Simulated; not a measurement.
A. AgCl in the rock salt structure
B. rock salt LiBr
C. CaO (rock salt, Fm-3m)
D. KCl (rock salt, Fm-3m)

Unless called populations, κ holds the coherence term between modes besides the Boltzmann populations.

**Question.** Rank these crystals by direction-averaged lattice thermal conductivity at 300 K, highest first (the linearised phonon Boltzmann equation (three-phonon plus isotope scattering), the program, PBEsol functional, plane-wave PAW).

**Answer.** C (26 W/(m K)), D (9.4 W/(m K)), B (2.9 W/(m K)), A (0.69 W/(m K))

 Spin-orbit coupling is not included.

The result is for a perfect infinite crystal and omits four-phonon processes.
